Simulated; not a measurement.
Surface: Si(100) 2x1 dimer surface, one row of 4 dimers, 5 layers, bottom layer H-capped and fixed, every top atom capped by H; cell 7.7 x 15.3 Å; two neighbouring H replaced by OH; about 5 Å thick over the host's atoms, 24 atoms held; the lower dihydride is canted and the layers over it are shifted sideways by a few tenths of an Å, alike in all states. Level of theory: PBE-D3(BJ) (plane waves to 420 eV, PAW). Sampling: 2x1x1 k points. The slab states were run without spin polarisation. Results hold for this slab, coverage and mesh. Electronic energies at 0 K: ends relaxed, saddle points by climbing-image NEB or a search from the band's top, no zero-point energy. A partial Hessian shows a single imaginary mode at the top, within the atoms moved. The ends were relaxed from one prepared geometry each.

Elementary step: BCl3 exchanges a ligand with a surface O-H group and HCl forms.

Start:

```csv
atom,x (Å),y (Å),z (Å)
Si(34),4.072,8.309,7.417
O(62),4.290,8.318,9.186
H(63),3.395,8.353,9.644
O(64),1.691,8.365,9.245
B(a0),5.538,8.215,10.048
Cl(a1),4.990,8.115,11.774
Cl(a2),6.493,6.726,9.486
Cl(a3),6.563,9.756,9.710
```

End:

```csv
atom,x (Å),y (Å),z (Å)
Si(34),4.123,8.326,7.516
O(62),4.728,8.530,9.089
H(63),2.261,7.302,10.318
O(64),1.482,8.434,9.291
B(a0),5.698,8.040,9.854
Cl(a1),2.916,6.379,11.012
Cl(a2),6.496,6.487,9.553
Cl(a3),6.366,9.044,11.158
```

### Question
Give the geometry at the top of the path.

### Answer
```
atom    x (Å)  y (Å)  z (Å)
------  -----  -----  -----
Si(34)   4.07   8.31   7.48
O(62)    4.38   8.30   9.17
H(63)    3.61   8.29  10.26
O(64)    1.53   8.34   9.25
B(a0)    5.50   8.22  10.07
Cl(a1)   4.08   8.22  11.69
Cl(a2)   6.43   6.69  10.08
Cl(a3)   6.50   9.74  10.19
```
It lies 0.97 eV over the start.
